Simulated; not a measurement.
**Alloy series in Sn**

The reference is Sn in the diamond structure (space group Fd-3m, No. 227; a = 6.569 Å).

The other end (x = 1) is Si in the diamond structure (space group Fd-3m, No. 227): 20.17 Å³/atom, gap 0.78 eV.

Si replaces a fraction x of Sn; each row is one arrangement (x, atoms in the cell, starting space group or random), fully relaxed.

Computed with DFT with r2SCAN, PAW potentials and a 500 eV plane-wave cutoff, no spin-orbit coupling, earlier PAW set.

Candidates:
(a) x(Si) = 0.125, 8 atoms, R3m
(b) x(Si) = 0.5, 8 atoms, Pmm2
(c) x(Si) = 0.5, 6 atoms, Imm2
(d) x(Si) = 0.375, 8 atoms, Pmm2

Before the change:

| Property | Value |
|---|---|
| Volume per atom | 35.43 Å³ |

Order them by volume per atom, lowest first.

(b) x(Si) = 0.5, 8 atoms, Pmm2 (26.92 Å³), (c) x(Si) = 0.5, 6 atoms, Imm2 (27.09 Å³), (d) x(Si) = 0.375, 8 atoms, Pmm2 (29.00 Å³), (a) x(Si) = 0.125, 8 atoms, R3m (33.31 Å³)

Each cell is one ordered arrangement of few atoms, which overstates ordering effects compared with a random alloy. No phonon test of stability was made. All final runs are without spin polarisation.
